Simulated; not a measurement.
A computed series for Lu: response to strain

Consider Lu in the hcp (Mg type) structure (space group P6_3/mmc, No. 194; a = 3.443 Å, c = 5.367 Å; relaxed with 0.1 eV smearing). Axes: x lies along a and z along c of the hexagonal cell.

Strains are applied to the cell and any free atomic positions relax.

Method: PBEsol (PAW; 420 eV plane waves; no spin-orbit coupling).

Notes on the quantities. energy relative to the base: free energy F; pressure: mean of the normal stresses, compression positive.

| case | energy relative to the base | pressure | volume per atom |
|---|---|---|---|
| base | 0 meV/atom | 0.0 GPa | 27.55 Å³ |
| uniaxial strain ε_zz = −3.00 % | +8.1 meV/atom | 1.6 GPa | 26.72 Å³ |
| uniaxial strain ε_zz = −2.50 % | +5.6 meV/atom | 1.3 GPa | 26.86 Å³ |
| uniaxial strain ε_zz = −2.00 % | ? | 1.0 GPa | 27.00 Å³ |
| uniaxial strain ε_zz = −1.50 % | +2.0 meV/atom | 0.8 GPa | 27.14 Å³ |
| uniaxial strain ε_zz = −1.00 % | ? | 0.5 GPa | 27.28 Å³ |
| uniaxial strain ε_zz = +0.50 % | +0.2 meV/atom | ? | 27.69 Å³ |
| uniaxial strain ε_zz = +1.50 % | ? | -0.7 GPa | 27.96 Å³ |
| uniaxial strain ε_zz = +2.50 % | +5.0 meV/atom | -1.1 GPa | 28.24 Å³ |
| uniaxial strain ε_zz = +3.00 % | +7.2 meV/atom | -1.3 GPa | 28.38 Å³ |

**Question.** Fill in the withheld entries from the trend.

**Answer.** 
- uniaxial strain ε_zz = −2.00 %, energy relative to the base: +3.6 meV/atom
- uniaxial strain ε_zz = −1.00 %, energy relative to the base: +0.9 meV/atom
- uniaxial strain ε_zz = +0.50 %, pressure: -0.2 GPa
- uniaxial strain ε_zz = +1.50 %, energy relative to the base: +1.9 meV/atom

Stability against distortions was not tested.
